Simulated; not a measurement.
**Response to strain in HfO2**

Start from HfO$_{2}$ in the fluorite structure (space group Fm-3m, No. 225; a = 5.001 Å). Axes: x, y, z lie along the cube axes.

Strains are applied to the cell, with its other strains held at zero, and any free atomic positions relax.

All numbers come from DFT with LDA, PAW potentials and a 420 eV plane-wave cutoff, no spin-orbit coupling.

Notes on the quantities. pressure: mean of the normal stresses, compression positive.

```csv
variant,volume per atom,pressure,band gap,gap character,electron mass
base,10.42 Å³,0.00 GPa,3.66 eV,–,"1.1 mₑ along k, 0.68 mₑ across (at X)"
uniaxial strain ε_zz = −3.00 %,10.11 Å³,9.20 GPa,3.39 eV,"indirect, M → Γ","1.6 mₑ along z, 0.49 mₑ across (at Γ)"
uniaxial strain ε_zz = −2.50 %,10.16 Å³,7.56 GPa,3.46 eV,"indirect, M → Γ","1.6 mₑ along z, 0.50 mₑ across (at Γ)"
uniaxial strain ε_zz = −2.00 %,10.21 Å³,5.96 GPa,3.52 eV,"indirect, M → Γ","1.6 mₑ along z, 0.51 mₑ across (at Γ)"
uniaxial strain ε_zz = −1.50 %,10.27 Å³,4.41 GPa,3.57 eV,"indirect, M → X","1.1 mₑ along k, 0.67 mₑ across (at X)"
uniaxial strain ε_zz = −1.00 %,10.32 Å³,?,3.61 eV,"indirect, M → X","1.1 mₑ along k, 0.68 mₑ across (at X)"
uniaxial strain ε_zz = −0.50 %,10.37 Å³,1.43 GPa,3.64 eV,"indirect, M → X","1.1 mₑ along k, 0.68 mₑ across (at X)"
uniaxial strain ε_zz = +1.50 %,10.58 Å³,-4.07 GPa,3.56 eV,direct at X,"1.1 mₑ along k, 0.69 mₑ across (at X)"
uniaxial strain ε_zz = +2.50 %,10.68 Å³,-6.60 GPa,3.45 eV,"indirect, X → Γ",?
uniaxial strain ε_zz = +3.00 %,10.74 Å³,-7.81 GPa,3.38 eV,"indirect, X → Γ","0.38 mₑ along z, 1.1 mₑ across (at Γ)"
```

### Question
Complete the table.

### Answer

- uniaxial strain ε_zz = −1.00 %, pressure: 2.90 GPa
- uniaxial strain ε_zz = +2.50 %, electron mass: 0.39 mₑ along z, 1.1 mₑ across (at Γ)

Spin-orbit coupling, missing from the scalar runs, can matter with Hf. Effective masses come from finite differences of ±0.01 Å⁻¹. Along k means along the line from Γ to the band edge. Whether these cells are dynamically stable was not tested. This is not the structure that HfO2 has at room temperature and ambient pressure. Labels are those of the standard path for the cell's own space group.
